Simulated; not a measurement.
N on the 1x1 (111) surface of fcc Pt, one in a 2x2 cell, started at the site 'top Pt'

Computed with PBE (plane waves to 420 eV, PAW).

Set-up: 17 atoms, 6.9 Å thick at the start under the adsorbate (thin: gaps and levels are the slab's own); mesh 6x6x1; 0.1 eV smearing; dipole correction on; 8 atoms held, the rest relaxed; symmetry of the start imposed; spin-polarised, no spin-orbit, no U, no dispersion correction. At the end it is bonded to Pt. In PBE this state lies 2.35 eV over the lowest of the starts that converged ('hollow Pt-Pt-Pt over Pt at depth 4.6 Å').

The adsorption energy against ½ N2(g) is 2.76 eV and the work function of the top face is 6.17 eV. The change of the work function is 0.49 eV. The change of the step from the bottom to the top vacuum level, against the clean slab is 0.51 eV. The energy released by relaxation is 0.79 eV and the height of the binding atom over the mean of the host atoms within 0.3 Å of the top one is 1.750 Å. The magnetic moment of the cell is 1.48 μB and the nearest host atoms of the binding atom is Pt at 1.75 Å, Pt at 3.50 Å, Pt at 3.50 Å. The largest move of a host atom comes out as 0.29 Å and the cost is roughly 30 core-minutes.

A negative adsorption energy means that the adsorbate is more stable on the surface than in its reference.
